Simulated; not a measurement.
Starting geometry of a relaxation of a model of amorphous Si24O53V2, as a machine-learned potential (CHGNet) left it. It is a model cell: composition and starting density were chosen by hand, and all elements were melted together.

```xyz
79
Lattice="10.5737 0.0000 0.0000 0.0000 10.5737 0.0000 0.0000 0.0000 10.5737" Properties=species:S:1:pos:R:3 pbc="T T T"
Si     3.7808     3.3656     5.0092
Si     3.7796     0.6165    10.4449
Si     0.4363     4.2306     9.4587
Si     8.3621     8.8893     4.1592
Si     3.7534     1.6477     7.5540
Si     8.7831    10.4185    10.3935
Si     3.0294     2.3820     2.3457
Si     1.6594     5.4830     3.9602
Si     3.8812     9.7286     5.5892
Si     5.2710     6.1603     9.2055
Si     3.3803     7.3254     7.2013
Si     2.5702     8.5485     3.3925
Si     7.9408     7.9524     9.0120
Si     3.0939     8.1163     9.9558
Si     8.4608     6.9278     6.3016
Si    10.4855     8.9940     1.9204
Si     6.2659     3.3670     8.3907
Si     6.3888     1.0882     1.2386
Si     6.7463     4.5183     5.5794
Si     0.0253     7.0936    10.4936
Si     8.8820     2.0859     8.4953
Si     5.5140     9.3544     3.2891
Si     0.6495     3.6542     1.7308
Si     0.7043     5.6550     6.7593
O      1.1852     3.5027     0.1557
O      7.7088     4.0995     4.3040
O      5.8080    10.5143     2.2183
O      3.5851     3.7602     1.6831
O      3.5520     9.5637    10.5435
O      0.6061     5.1609     5.1973
O      1.1410     4.6932     8.0383
O      7.1444     6.0922     5.8085
O      9.8376     3.2797     8.9450
O      9.4785     9.4139     3.1122
O      9.5709     3.5134     1.8186
O      7.9500     8.0473     7.3839
O      9.7271     6.1514     7.0151
O      6.6245     2.5218     2.0441
O      5.6152     4.5542     9.3382
O     10.4499     5.5215    10.2513
O      5.1988    10.0825     4.7117
O      8.1781    10.0544     5.2992
O      5.3765     1.0442    10.5261
O      1.3875     2.4668     2.5768
O      1.0131     5.0456     2.5282
O      4.1219     8.1720     6.0448
O      2.0868     7.0503     3.8097
O      4.1547     8.4991     2.8760
O      1.9386     6.7294     6.7406
O      7.0489     3.9724     7.0901
O     10.1531     7.4585     1.4475
O      3.1349     1.2840     9.0622
O      5.1914     2.2849     7.9013
O      7.4280     2.4955     9.1279
O      3.7311     2.1904     3.8447
O      8.9911     1.8735     6.8750
O      4.2042     6.9040    10.2445
O      2.9365     4.6201     4.4381
O      7.9349     0.7568     0.8514
O      3.1679     2.7282     6.4223
O      7.6715     9.3517     9.8046
O      8.9113     1.7450     3.8324
O      1.5718     7.6256    10.3389
O      5.2273     4.0953     5.2205
O      6.6577     1.7305     5.3907
O      2.5408     9.6213     4.6442
O      3.1530     1.1574     1.2740
O      3.0246     8.3911     8.3624
O      4.5087     6.2633     7.7423
O      3.7525     0.2120     6.7894
O      6.9170     8.5034     3.4711
O      9.4900     7.6588     9.4439
O      9.0234     7.6293     4.9432
O     10.1136     9.9017     0.6102
O      9.3742     0.6824     9.1384
O      6.7271     6.9129     9.3817
O      1.4818     9.1415     2.3243
V      8.1579     3.0891     2.8629
V      8.1919     1.2469     5.3920
```

Calculation: PBE, scalar-relativistic without spin-orbit coupling (plane waves to 420 eV, PAW). Sampling: the zone centre alone; Fermi-Dirac width 0.01 eV; collinear spin, started from moments on atoms; no Hubbard U, moments started parallel, and no other order was tried (at the end a net moment of 0.0 μB). One k-point is coarse where levels lie close to the Fermi energy, as here: forces can move by some tenths of an eV/Å on a denser mesh. The cell may change its shape at fixed volume.

Neighbours within Si-Si 2.60 Å, Si-O 1.90 Å, Si-V 2.71 Å, O-O 1.58 Å, O-V 2.41 Å, V-V 2.97 Å count as bonded. Two cations that share two anions don't count as bonded, nor two that share one unless they lie closer than Si-Si 2.38 Å, Si-V 2.63 Å, V-V 2.89 Å.

Problem. What does the relaxation do?

Solution. The energy falls by 21 meV/atom in 15 steps, and the largest force component goes from 1.42 to 0.026 eV/Å. Self-consistency was reached. Stress components of up to 0.6 GPa stay. Mean coordination at one set of cut-offs (metal atoms count anions alone where O, N, F or Cl are present): Si 4.00 to 4.00, O 1.96 to 1.96, V 4.00 to 4.00.

Problem. How do the atoms move (Å, apart from the cell's own change and a common shift)?

Solution. 
```
atom     dx     dy     dz
----  -----  -----  -----
O75    0.25   0.53   0.38
O33    0.07   0.25  -0.52
O61    0.31   0.26  -0.37
O31    0.13   0.43   0.13
O46    0.35   0.19   0.24
O56   -0.16  -0.33   0.23
O66   -0.04  -0.34   0.27
O38    0.03  -0.36   0.23
O72    0.28   0.26  -0.18
O49    0.29  -0.06  -0.29
O25   -0.31   0.24  -0.06
O40   -0.32   0.14  -0.14
O76    0.24   0.25   0.08
O39    0.24   0.24   0.03
Si13   0.22   0.21  -0.15
O34   -0.29  -0.01  -0.18
O53   -0.11   0.27   0.16
O27    0.01  -0.30  -0.14
Si3   -0.13   0.29  -0.09
V78   -0.02  -0.20   0.23
O77   -0.17  -0.09   0.24
O63    0.12  -0.18   0.20
O71   -0.24  -0.16   0.06
Si12  -0.16  -0.18   0.15
O37    0.15   0.24  -0.07
O44   -0.15  -0.05  -0.24
O35   -0.22  -0.14   0.10
Si6    0.19   0.19   0.00
Si10   0.20   0.16   0.06
O54    0.06   0.22   0.14
O51   -0.20   0.09  -0.14
O48   -0.22  -0.11  -0.03
O28    0.07  -0.15  -0.17
O70    0.23   0.06   0.01
O57    0.20   0.12   0.03
Si17   0.08   0.20   0.10
O62    0.05   0.05   0.22
O69    0.20   0.10   0.03
Si18   0.02  -0.22   0.02
Si11   0.22   0.03   0.01
O60   -0.10  -0.19  -0.05
V79   -0.08  -0.16   0.12
O47   -0.12  -0.18   0.02
O68   -0.03  -0.19   0.04
O55   -0.18  -0.03  -0.09
O45   -0.16  -0.11   0.04
Si7   -0.06   0.00  -0.19
Si1   -0.13  -0.13  -0.04
O67   -0.14  -0.12  -0.04
Si21   0.02   0.16   0.10
Si22  -0.14  -0.11  -0.06
O65   -0.07  -0.17   0.04
O41   -0.09   0.03  -0.15
O58   -0.09  -0.15   0.03
O74    0.14   0.10   0.03
O52   -0.07  -0.14  -0.07
Si8   -0.08  -0.14   0.06
Si24   0.11   0.12  -0.02
Si4   -0.14  -0.06  -0.05
O30   -0.09  -0.11   0.07
O36    0.05   0.00  -0.14
O64   -0.03  -0.14   0.04
O32    0.08  -0.10  -0.07
Si16  -0.14   0.01  -0.02
Si23  -0.13  -0.03  -0.04
Si9    0.11  -0.02   0.09
Si15   0.08   0.05  -0.10
O73   -0.01   0.07  -0.11
O42   -0.07  -0.04  -0.09
O59    0.05  -0.10   0.04
O50    0.12   0.01   0.03
Si14   0.09  -0.06   0.05
Si2   -0.10  -0.06  -0.02
O26    0.00  -0.10   0.02
Si20  -0.02   0.05  -0.05
Si19   0.02  -0.06   0.04
O29   -0.01  -0.02  -0.03
O43   -0.02  -0.02   0.02
Si5   -0.01  -0.01   0.00
```
